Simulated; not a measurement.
# Spinel HgCr₂O₄

Method: BLYP (plane waves, PAW).

Run with plane-wave cutoff 520 eV, 8×8×8 k mesh, Fermi–Dirac smearing 0.01 eV, spin-polarised with parallel moments, scalar-relativistic PAW data made under PBE.

Cell (relaxed at this level):

```
CELL_PARAMETERS angstrom
      0.00000     4.43548     4.43548
      4.43548     0.00000     4.43548
      4.43548     4.43548     0.00000
ATOMIC_POSITIONS crystal
  Cr 0.62500 0.12500 0.62500
  Cr 0.12500 0.62500 0.62500
  Cr 0.62500 0.62500 0.12500
  Cr 0.62500 0.62500 0.62500
  Hg 0.00000 0.00000 0.00000
  Hg 0.25000 0.25000 0.25000
  O  0.39677 0.80969 0.39677
  O  0.44031 0.85323 0.85323
  O  0.39677 0.39677 0.80969
  O  0.85323 0.44031 0.85323
  O  0.39677 0.39677 0.39677
  O  0.85323 0.85323 0.85323
  O  0.80969 0.39677 0.39677
  O  0.85323 0.85323 0.44031
```
Starting moments (μB, in the order of the record's atoms Cr Cr Cr Cr Hg Hg O O O O O O O O): 3.0 3.0 3.0 3.0 0.0 0.0 0.0 0.0 0.0 0.0 0.0 0.0 0.0 0.0.

For spinel HgCr₂O₄, the bulk modulus is 146 GPa and the pressure derivative B′ of the bulk modulus is 4.7.

Note: the magnetic order was assumed, not searched for or taken from measurement; the volume lies 8 % above that of the published cell; functionals without U or exact exchange can leave correlated insulators metallic, so the missing gap need not be real.

Spin–orbit coupling is not included; it can open a gap where bands touch, and shift volumes and moduli.

Static lattice: no zero-point or thermal effects.
